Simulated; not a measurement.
Input and output of a self-consistent single point for CrCuO2 (R-3m, 4 atoms in the cell) (unnamed code).

Level of theory: PBE, PAW files (plane waves; the unnamed code).

The change in words: lattice scaled by 0.98. Reference geometry:
```
CrCuO2
1.0
    1.50363     0.86812     5.66971
   -1.50363     0.86812     5.66971
    0.00000    -1.73624     5.66971
Cu Cr O
1 1 2
Direct
  0.00000   0.00000   0.00000
  0.50000   0.50000   0.50000
  0.10660   0.10660   0.10660
  0.89340   0.89340   0.89340
```
Moments meant for the start (each program seeds them in its own way; μB, in the order of the atoms Cu Cr O O): 0.0 3.0 0.0 0.0.

Reference input (self-consistent single point, DFT, PBE, plane waves, PAW files): basis.ecutwfc = 30.9 Ry; kpoints.mp_grid.grid = 7 7 7; hamiltonian.xc = pbe; hamiltonian.pseudopotentials = {kind: paw} (the program's default PAW files); magnetization.spin_polarized = true; scf.occupations.method = gaussian; scf.occupations.width = 0.0147 Ry. This run's input differs from it in these lines:

```diff
@@ -2,5 +2,5 @@
   lattice:
-    - [1.503631, 0.868122, 5.669706]
-    - [-1.503631, 0.868122, 5.669706]
-    - [0.000000, -1.736244, 5.669706]
+    - [1.473558, 0.850760, 5.556312]
+    - [-1.473558, 0.850760, 5.556312]
+    - [0.000000, -1.701519, 5.556312]
   atoms:
```

Output (repeated stretches shortened):

```
SCF iter   1: F=—  HF=-11138.331589 eV  |F-HF|=—  |Δ(HF+E_count)|=         —  Δρ=4.58e-2 (↑4.58e-2 ↓3.90e-2)  dr2=7.71e-1  dr2_m=3.66e-1  M=3.000 μB ∫|m|=3.051 μB  β_m=0.30  ethr=1.71e-3  ⟨swp⟩=1.0  Hψ=11560  notcnv=0
Mixer restart at iter 1: flushing history
all-band conjugate gradients solve this SCF's bands
preconditioner: auto → none
   [... lines left out ...]
SCF iter   9: F=—  HF=-11138.383913 eV  |F-HF|=—  |Δ(HF+E_count)|=   2.21e-6  Δρ=1.90e-5 (↑1.90e-5 ↓7.50e-6)  dr2=1.09e-7  dr2_m=4.94e-8  M=3.000 μB ∫|m|=3.035 μB  β_m=0.85  ethr=1.11e-8  ⟨swp⟩=2.0  Hψ=3799  notcnv=0  defer=106
SCF iter  10: F=-11138.383913 eV  HF=-11138.383913 eV  |F-HF|=2.23e-8  |Δ(HF+E_count)|=   9.48e-9  Δρ=5.39e-6 (↑3.92e-6 ↓5.39e-6)  dr2=2.79e-8  dr2_m=1.75e-9  M=3.000 μB ∫|m|=3.035 μB  ethr=2.22e-10  ⟨swp⟩=5.6  Hψ=9036  notcnv=0
SCF 1 converged in 10 iterations: F = -11138.383913 eV  dr2 = 2.79e-8
Magnetization: 3.0000 μB (24.0000 up, 21.0000 down)
Absolute magnetization: 3.0400 μB (∫|ρ↑−ρ↓|, with the PAW one-centre terms)
Spin contamination: 0.0194 ħ² per cell (⟨S²⟩ above its minimum at these occupations)
Per-site moments (μB) at R_I (Å): [(0.010922358522901772, 0.7329747882600014), (2.3765222591972677, 0.8143780705493924), (0.013042151644926465, 0.7329747882600014), (0.013042151644926442, 0.7329747882600021)]
Free energy (F): -11138.383913 eV
Internal energy: -11138.383910 eV  (E = F + TS)
E sigma→0 (E₀):  -11138.383911 eV
Entropy (-TS):   -0.000003 eV (-0.001 meV/atom)
Fermi energy:    13.098927 eV
--- Forces (eV/Å), atoms counted from 1 ---
  atom   1  Cu     0.00000000     0.00000000     0.00000000
   [... lines left out ...]
  atom   4  O      0.00000000    -0.00000003    -0.85660124
--- Stress (GPa, compression-positive) ---
        9.706382       0.000000       0.000000
        0.000000       9.706382       0.000000
        0.000000       0.000000      22.559866
  P = ⅓ Tr σ = 13.9909 GPa (139.909 kbar)
  The stress holds the Pulay correction. Without it, at fixed plane waves, as pw.x and ABINIT print it: P = 13.5766 GPa
```

The run converged in 10 iterations. Against the reference run the free energy goes up by 30.4 meV/atom, the pressure goes from 1.59 to 13.99 GPa, the largest force goes from 0.874 to 0.857 eV/Å and the size of the net moment stays at 0.75 μB/atom.

The starting cell was generated: these elements placed on a structure prototype, without a prior relaxation; it need not be a known phase or ordering of this composition. Its lattice was rescaled by a random factor within 2.5 % of one. For this run, on top of that: lattice scaled by 0.98. With one magnetic atom in the cell only a parallel order is possible. With a pressure of about 14 GPa the cell is away from its equilibrium volume at this level. The unnamed code's pressure includes its estimate of the finite-basis (Pulay) stress.

Keys are those of the unnamed code.
